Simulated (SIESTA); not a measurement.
# Short convergence ladders for FePt (P4mm, 2 atoms in the cell)

```yaml
crystal:
  lattice:
    - [2.73360, 0.00000, 0.00000]
    - [0.00000, 2.73360, 0.00000]
    - [0.00000, 0.00000, 3.72855]
  atoms:
    - { symbol: Fe, position: [0.00000, 0.00000, 0.01341], spin: 3.0 }
    - { symbol: Pt, position: [0.50000, 0.50000, 0.50000] }
```
(The spins are starting values, not results.)

Base method: GGA PBE, numerical atomic orbitals DZP, PseudoDojo PBE standard norm-conserving potentials (rewritten from UPF to PSML) (SIESTA 5.4.2).

Base settings: XC.functional = GGA; XC.authors = PBE; potentials = PseudoDojo PBE standard; PAO.BasisSize = DZP; PAO.EnergyShift = 0.005 Ry; MeshCutoff = 400 Ry; kgrid.MonkhorstPack = 6 6 4; OccupationFunction = MP; OccupationMPOrder = 0; ElectronicTemperature = 100 meV.

**Shifted k-point meshes**

Only quantities that move along the ladder and can be compared are tabulated.

The net moment itself changes with the mesh, so the steps in energy and pressure include the effect of a moment that is not yet converged on the coarse meshes.

| kgrid.MonkhorstPack | free energy less the last step's (meV/atom) | pressure (GPa) | largest difference of a force vector from the last step's (eV/Å) | net moment (μB/atom) |
|---|---|---|---|---|
| 2 2 2 shifted by 0.5 0.5 0.5 | -739.02 | -3.58 | 0.123 | 2.000 |
| 3 3 3 shifted by 0.5 0.5 0.5 | 109.05 | -0.45 | 0.009 | 1.590 |
| 5 5 4 shifted by 0.5 0.5 0.5 | -32.91 | -0.99 | 0.003 | 1.601 |
| 6 6 5 shifted by 0.5 0.5 0.5 | 12.38 | 2.09 | 0.001 | 1.742 |
| 8 8 6 shifted by 0.5 0.5 0.5 | 5.38 | 1.92 | 0.003 | 1.718 |
| 19 19 14 shifted by 0.5 0.5 0.5 | 0.00 | 1.27 | 0.000 | 1.692 |

Coarsest kgrid.MonkhorstPack that holds the net moment within 0.02 μB/atom: not settled: the last two steps still differ by 0.026 μB/atom, over half the tolerance, so the ladder does not show it.

**The k-point mesh at a smearing width of 0.05 eV**

In this ladder: ElectronicTemperature = 50 meV.

The second cell is the first with its lattice scaled by 0.98.

Only quantities that move along the ladder and can be compared are tabulated.

| kgrid.MonkhorstPack | free energy less the last step's (meV/atom) | energy of the compressed cell less the first (meV/atom) | pressure (GPa) | largest difference of a force vector from the last step's (eV/Å) | net moment (μB/atom) |
|---|---|---|---|---|---|
| 4 4 3 | -18.78 | 42.12 | 0.80 | 0.053 | 1.684 |
| 6 6 5 | -7.79 | 43.72 | 1.91 | 0.006 | 1.733 |
| 9 9 7 | 1.27 | 44.05 | 1.16 | 0.004 | 1.673 |
| 13 13 10 | -0.03 | 42.90 | 1.23 | 0.001 | 1.692 |
| 16 16 12 | -0.05 | 43.71 | 1.22 | 0.001 | 1.688 |
| 23 23 17 | 0.00 | 44.16 | 1.32 | 0.000 | 1.696 |

Coarsest kgrid.MonkhorstPack that holds the free energy within 5 meV/atom of the last step, with all finer ones: 9 9 7; the step before is off by 7.8 meV/atom.

Coarsest kgrid.MonkhorstPack that holds the net moment within 0.02 μB/atom of the last step, with all finer ones: 13 13 10; the step before is off by 0.023 μB/atom.

Coarsest kgrid.MonkhorstPack that holds the energy of the compressed cell less the first within 1 meV/atom of the last step, with all finer ones: 16 16 12; the step before is off by 1.3 meV/atom.

**The SCF threshold**

In this ladder: SCF.DM.Tolerance = default; SCF.DM.Converge = false; SCF.H.Converge = false; SCF.FreeE.Converge = true.

The mesh stays at the base's, so the ladder's end is converged at best in this setting alone.

Only quantities that move along the ladder and can be compared are tabulated.

```tsv
SCF.FreeE.Tolerance	free energy less the last step's (meV/atom)	pressure (GPa)	largest difference of a force vector from the last step's (eV/Å)	net moment (μB/atom)
1.0E-01 eV	6.94	0.29	0.008	1.665
1.0E-03 eV	7.28	0.50	0.001	1.680
1.0E-05 eV	0.00	0.81	0.000	1.694
1.0E-07 eV	0.00	0.83	0.000	1.694
```

Coarsest SCF.FreeE.Tolerance that holds the net moment within 0.02 μB/atom of the last step, with all finer ones: 1.0E-03 eV; the step before is off by 0.030 μB/atom.

Coarsest SCF.FreeE.Tolerance that holds the pressure within 0.05 GPa of the last step, with all finer ones: 1.0E-05 eV; the step before is off by 0.33 GPa.

Coarsest SCF.FreeE.Tolerance that holds the free energy within 5 meV/atom of the last step, with all finer ones: 1.0E-05 eV; the step before is off by 7.3 meV/atom.

Two neighbours can agree and both be off: 1.0E-01 eV and 1.0E-03 eV differ by 0.35 meV/atom in the free energy, yet both lie about 7 meV/atom from the last step.

On the base run: the starting cell has typed, rounded lattice constants, without a prior relaxation at this level. Its lattice was rescaled by up to half a per cent. One atom was moved a little off its site on purpose. With one magnetic atom in the cell only a parallel order is possible. Values carry the incompleteness of an atom-centred basis. Without a gap this mesh is coarse (it stands for a supercell whose shortest vector is 15 Å).

Left out of this page: 1 run of the series failed or unconverged.
